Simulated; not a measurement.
Consider ZnSe in the zinc blende structure (space group F-43m, No. 216; a = 5.733 Å). Axes: x, y, z lie along the cube axes.

(Cell as relaxed with PBE.)

Levels (PAW, earlier PAW set): PBE (420 eV, no spin-orbit coupling); PBEsol (420 eV, no SOC).

Each level relaxes its own structure.

```
base                      PBE    PBEsol
-------------------  --------  --------
volume per atom      23.55 Å³  22.35 Å³
lattice parameter a   5.733 Å   5.634 Å
band gap              1.15 eV   1.23 eV
```

The change: a pure shear with ε_yz = ε_zy = 0.0355; the atoms relax in the strained cell.

```tsv
quantity	PBE	PBEsol
pressure (mean of the normal stresses, compression positive)	0.07 GPa	?
valence-band top at Γ (three highest levels, from the VBM)	0.00, -0.25, -0.38 eV	?
band gap	0.90 eV	?
```

What does PBEsol give?


- pressure (mean of the normal stresses, compression positive), PBEsol: 0.04 GPa
- valence-band top at Γ (three highest levels, from the VBM), PBEsol: 0.00, -0.27, -0.43 eV
- band gap, PBEsol: 0.96 eV

PBE's band gap lies 0.053 eV below PBEsol's. Neither level is exact; PBEsol is the comparison here, not a measurement.

No phonon test of stability was made.
